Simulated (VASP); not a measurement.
LiH: stress against strain

LiH (rock salt, Fm-3m, 7.856 Å³/atom and stress up to 0.03 GPa in the relaxed cell, cube axes along x, y and z) under a strain ε along a cube axis (axis z), the other axes held. PBEsol in VASP (plane waves, PAW), 600 eV, 14×14×14 Γ-centred mesh, Gaussian smearing 0.05 eV; ions are relaxed, or left where forces stay under 0.02 eV/Å, within the symmetry of each cell. Against the start cell, which lies near the measured one, the relaxed cell differs by -7.5 % in volume; the values below rest on it. Stress is positive for a compressed cell.

Here s stands for strain and y for stress zz.

```
strain (%)  stress zz (GPa)
----------  ---------------
-3.00                     ?
-1.50                  1.44
-1.00                  0.93
-0.50                  0.44
0.00                  -0.03
0.50                  -0.48
1.00                  -0.91
1.50                  -1.33
```

The 7 complete rows are fitted with a straight line, y against s. Means: s 0, y 0.009. About the means, the sum of products is -6.4550 and the sum of squares of s is 7.0000; the slope is their ratio. Least squares gives y = 0.009 - 0.9221·s. Residuals (row less fit): 0.048, -0.001, -0.030, -0.039, -0.028, 0.003, 0.044; standard error 0.039 (degrees of freedom: 5). The slope gives the elastic constant C11 = 92 ± 1 GPa (± standard error of the fit, which holds the terms cut off).

Q: Predict the withheld y at s = -3.00 from the fit, and compare with the calculation.

A: y = 0.009 - 0.9221 × (-3.0) = 2.775 GPa. The calculation gives 3.11 GPa, 0.335 GPa above the prediction (7.5 % of the range of y in the table). The row lies outside the fitted rows, so this is an extrapolation. From the scatter of the fitted rows alone, a prediction at this place has a standard error of 0.060 GPa, so the miss is 5.6 times that.

A polynomial of degree 2 through the 12 other runs of the series gives 3.10 there, so most of the miss is curvature that the fit leaves out. Rows are the converged runs of the series near zero and its far end, less any whose ions stayed unrelaxed beside relaxed ones; series whose fitted rows scatter by over a few per cent of the range, as at a crossing or softening among them, aren't shown in this form. Most that stay on the fit to the last digits aren't either.
